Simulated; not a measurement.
The reference is InAs in the zinc blende structure (space group F-43m, No. 216; a = 6.186 Å). Axes: x, y, z lie along the cube axes.

Structures relaxed with DFT with PBE, PAW potentials and a 420 eV plane-wave cutoff, without spin-orbit coupling.

Base:

Simulated powder pattern, Cu Kα1, λ = 1.54056 Å (kinematic, ideal powder, no thermal factors, no anomalous dispersion; the 8 strongest lines at most, above 2 %, up to 2θ = 90°):

```
2θ (°)  I/Imax (%)    hkl
------  ----------  -----
24.91          100  (111)
41.24           75  (220)
48.78           47  (311)
59.74           12  (400)
65.74           19  (331)
75.18           24  (422)
80.63           14  (511)
89.55          8.0  (440)
```

The change: tensor shear ε_xy = +0.29 % (engineering shear γ = 0.0058); the atoms relax in the strained cell.

After the change:

Simulated powder pattern, Cu Kα1, λ = 1.54056 Å (kinematic, ideal powder, no thermal factors, no anomalous dispersion; the 8 strongest lines at most, above 2 %, up to 2θ = 90°):

| 2θ (°) | I/Imax (%) | hkl |
|---|---|---|
| 24.86 | 100 | (111) |
| 24.96 | 100 | (1 1 -1) |
| 41.12 | 25 | (202) |
| 41.24 | 99 | (220) |
| 41.37 | 25 | (2 0 -2) |
| 48.70 | 32 | (311) |
| 48.86 | 31 | (3 1 -1) |
| 59.74 | 24 | (400) |

The indices refer to the base's conventional cell; one index is shown for lines that coincide. The space group is now Imm2 (No. 44).

Stability against distortions was not tested. The final runs are not spin-polarised.
